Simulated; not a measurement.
SiO2: response to strain and stress

Take a hypothetical layered SiO₂ (space group P4_2/nmc, No. 137; a = 2.8362 Å, c = 9.6906 Å) as the base. It is a stack along z of separate sheets, in which each Si has four O neighbours and each O two Si. Axes: x, y, z lie along a, b, c of the conventional cell.

Atoms relax in every strained cell; under biaxial strain the out-of-plane vector relaxes, under stress the whole cell.

Calculations: PBE without a dispersion correction, spin-orbit coupling left out. PBE barely binds the sheets to each other, so the spacing between them, and with it the relaxed volume under biaxial strain, is poorly determined, and stretching along z costs almost nothing.

Notes on the quantities. energy relative to the base: free energy F; electron mass: principal values.

```csv
case,energy relative to the base,band gap,volume per atom,smallest direct gap,electron mass
base,0 meV/atom,5.04 eV,12.99 Å³,5.34 eV,"0.43, 0.43, 0.76 mₑ"
"biaxial strain +2.88 %, plane normal [001]",–,4.46 eV,12.90 Å³,4.86 eV,"0.41, 0.41, 0.73 mₑ"
isotropic strain +3.03 %,(withheld),(withheld),14.21 Å³,(withheld),(withheld)
isotropic strain +5.84 %,+78 meV/atom,3.94 eV,15.40 Å³,4.41 eV,"0.42, 0.42, 0.87 mₑ"
uniaxial strain ε_zz = +1.57 %,+0.1 meV/atom,5.05 eV,13.20 Å³,5.34 eV,"0.43, 0.43, 0.77 mₑ"
```

Problem. Complete the table.

Solution. 
- isotropic strain +3.03 %, energy relative to the base: +22 meV/atom
- isotropic strain +3.03 %, band gap: 4.48 eV
- isotropic strain +3.03 %, smallest direct gap: 4.88 eV
- isotropic strain +3.03 %, electron mass: 0.43, 0.43, 0.81 mₑ

Effective masses come from finite differences of ±0.01 Å⁻¹. One number stands for values within 4 % of each other. Relaxations keep the symmetry of their start, so a distortion to a lower symmetry or another phase is not found. This layered SiO₂ is a model phase that may not exist.
